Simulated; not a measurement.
L1₀ (CuAu-type) CoPt was calculated with RPBE (PAW).

Input file:

Input:
```yaml
crystal:
  lattice:
    - [2.7476671356, 0.0, 0.0]
    - [0.0, 2.7476671356, 0.0]
    - [0.0, 0.0, 3.8130073395]
  atoms:
    - { symbol: Co, position: [0.0, 0.0, 0.0], spin: 2.0 }
    - { symbol: Pt, position: [0.5, 0.5, 0.5], spin: 0.0 }
basis:
  ecutwfc: 520
  ecutrho_ratio: 4
  xc_grid: 2
kpoints:
  mp_grid: { grid: [20, 20, 16] }
hamiltonian:
  xc: rpbe
  dispersion: none
  pseudopotentials: { kind: paw }
scf:
  occupations: { method: fermi_dirac, width: 0.05 }
output:
  forces: true
  stress: true
  eigenvalues: true
magnetization:
  spin_polarized: true
relax:
  f_tol: 0.004
  escape_saddle: false
  max_steps: 80
  cell: { stress_tol: 0.02, fix: [volume] }
```

Excerpt of the program's output:

```
Relaxation: its limit of steps is 80 (relax.max_steps)
Crystal: 2 atoms, lattice volume = 28.787 Å³
Basis set: ecut = 520 eV, 775 PW (Γ), exchange–correlation on 48×48×60 points (8 copies of the dense FFT grid, shifted against one another)
Bands: 23, of which v1, the nominal top of the filled ones, is band 18 counted from 1 (17 counted from 0)
Symmetry: 16 space group operations
Space group: P4/mmm (ITA 123), of the structure as read, at distance tolerance 3.1e-5 Å
k-points: 594 of 6400
Initial density: superposition of atomic densities (chi_scale 0.1, normalization cell)
Functional: x = rpbe, c = pbe(β = 0.06672455060314922)
spin=Collinear: Kerker preconditioning applied to the charge; magnetization (m = ρ↑ − ρ↓) channel mixes plain (no charge-response kernel on spin).
SCF 1 converged in 12 iterations: F = -17668.018891 eV  dr2 = 6.11e-8
Crystal: 2 atoms, lattice volume = 28.787 Å³
Initial density: handed on by an earlier stage of this run
SCF 2 converged in 5 iterations: F = -17668.018997 eV  dr2 = 1.18e-7
Crystal: 2 atoms, lattice volume = 28.787 Å³
SCF 3 converged in 7 iterations: F = -17668.018998 eV  dr2 = 1.05e-9
Crystal: 2 atoms, lattice volume = 28.787 Å³
SCF 4 converged in 7 iterations: F = -17668.018999 eV  dr2 = 2.85e-12
SCF converged after 7 iterations
Magnetization: 2.3790 μB (18.6895 up, 16.3105 down)
Free energy (F): -17668.018999 eV
Internal energy: -17668.000296 eV  (E = F + TS)
E sigma→0 (E₀):  -17668.009647 eV
Fermi energy:    19.096991 eV
--- Forces (eV/Å), atoms counted from 1 ---
  atom   1  Co    -0.00000000    -0.00000000     0.00000000
  atom   2  Pt     0.00000000     0.00000000     0.00000000
--- Stress (GPa, compression-positive) ---
       -7.035551       0.000000       0.000000
        0.000000      -7.035551       0.000000
        0.000000       0.000000      -7.032286
  P = ⅓ Tr σ = -7.0345 GPa (-70.345 kbar)
```

The cell is one volume of an energy–volume scan, off the minimum.

The PAW data were made under PBE.

Cost on a shared machine: roughly 110 core-seconds.
